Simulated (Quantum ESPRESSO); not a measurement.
A self-consistent single point of Mg₁₆Al₁₂Ge (I-43m, 29 atoms in the cell) with Quantum ESPRESSO.

Method of the run: PBEsol, PseudoDojo standard norm-conserving (PBESOL) pseudopotentials (plane waves; Quantum ESPRESSO 7.5).

The change in words: lattice scaled by 0.985; ecutwfc: 85 Ry → 51 Ry. Reference geometry:
```
Mg16Al12Ge
1.0
    5.14155     5.14155     5.14155
   -5.14155     5.14155     5.14155
   -5.14155    -5.14155     5.14155
Mg Al Ge
16 12 1
Direct
  0.71518   0.59831   0.40169
  0.00000   0.40169   0.31349
  0.28482   0.31349   0.68651
  0.00000   0.68651   0.59831
  0.68651   0.31349   0.28482
  0.31349   0.40169   0.00000
  0.40169   0.59831   0.71518
  0.59831   0.68651   0.00000
  0.59831   0.00000   0.31349
  0.68651   0.71518   0.68651
  0.31349   0.00000   0.59831
  0.40169   0.28482   0.40169
  0.66616   0.33384   0.66616
  0.00000   0.66616   0.00000
  0.33384   0.00000   0.00000
  0.00000   0.00000   0.33384
  0.81676   0.81327   0.18673
  0.00000   0.18673   0.63003
  0.18324   0.63003   0.36997
  0.00000   0.36997   0.81327
  0.36997   0.63003   0.18324
  0.63003   0.18673   0.00000
  0.18673   0.81327   0.81676
  0.81327   0.36997   0.00000
  0.81327   0.00000   0.63003
  0.36997   0.81676   0.36997
  0.63003   0.00000   0.81327
  0.18673   0.18324   0.18673
  0.00000   0.00000   0.00000
```

Reference input (self-consistent single point, DFT, PBEsol, plane waves, PseudoDojo standard norm-conserving (PBESOL) pseudopotentials): ecutwfc = 85 Ry; occupations = smearing; smearing = gaussian; degauss = 0.0073499 Ry; potentials = {Mg: Mg.upf, Al: Al.upf, Ge: Ge.upf}; K_POINTS = automatic 3 3 3 0 0 0; conv_thr = 1e-10 Ry. This run's input differs from it in these lines:

```diff
@@ -10,6 +10,6 @@
     ibrav = 3
-    celldm(1) = 19.432242712
+    celldm(1) = 19.140760016
     nat = 29
     ntyp = 3
-    ecutwfc = 85
+    ecutwfc = 51
     occupations = 'smearing'
```

Output (repeated stretches shortened):

```
     Self-consistent Calculation

     iteration #  1     ecut=    51.00 Ry     beta= 0.70

     Threshold (ethr) on eigenvalues was too large:
     Diagonalizing with lowered threshold

     total energy              =   -2127.67522158 Ry
     estimated scf accuracy    <       0.78096198 Ry

     iteration #  2     ecut=    51.00 Ry     beta= 0.70

     total energy              =   -2127.57928483 Ry
     estimated scf accuracy    <       1.32326183 Ry

     iteration #  3     ecut=    51.00 Ry     beta= 0.70

     total energy              =   -2127.83230257 Ry
     estimated scf accuracy    <       0.59810129 Ry

   [... 7 blocks of this kind left out ...]

     iteration # 11     ecut=    51.00 Ry     beta= 0.70

     total energy              =   -2127.93226988 Ry
     estimated scf accuracy    <          2.3E-10 Ry

     iteration # 12     ecut=    51.00 Ry     beta= 0.70
     End of self-consistent calculation

     the Fermi energy is     7.8020 ev

!    total energy              =   -2127.93226988 Ry
     estimated scf accuracy    <          6.1E-11 Ry
     smearing contrib. (-TS)   =      -0.00622206 Ry
     internal energy E=F+TS    =   -2127.92604782 Ry

     convergence has been achieved in  12 iterations

     Forces acting on atoms (cartesian axes, Ry/au):

     atom    1 type  1   force =     0.00255772   -0.00145864    0.00255772
     atom    2 type  1   force =    -0.00255772    0.00145864    0.00255772
     atom    3 type  1   force =    -0.00255772   -0.00145864   -0.00255772
     atom    4 type  1   force =     0.00255772    0.00145864   -0.00255772
     atom    5 type  1   force =     0.00145864    0.00255772   -0.00255772
   [... 20 lines left out ...]
   [... lines left out ...]

     Total force =     0.025341     Total SCF correction =     0.000025

          total   stress  (Ry/bohr**3)                   (kbar)     P=     -897.44
  -0.00610068  -0.00000000   0.00000000         -897.44       -0.00        0.00
  -0.00000000  -0.00610068  -0.00000000           -0.00     -897.44       -0.00
   0.00000000  -0.00000000  -0.00610068            0.00       -0.00     -897.44

   JOB DONE.
```

The run converged in 12 iterations. Against the reference run the free energy rises by 1.83 eV/atom, the pressure goes from 2.84 to -89.74 GPa and the largest force goes from 0.115 to 0.232 eV/Å. The rise in energy and the negative pressure come mainly from the cutoff of 51 Ry, which is too low for these potentials (Pulay stress). They aren't the response to compression, which by itself raises the pressure.

The starting cell comes from a database of computed structures (which also holds hypothetical and non-ambient phases and stackings), without a prior relaxation at this level. Its lattice was rescaled by a random factor within 2.5 % of one. For this run, on top of that: lattice scaled by 0.985.

Cost on one core of a shared machine: roughly 3 min.
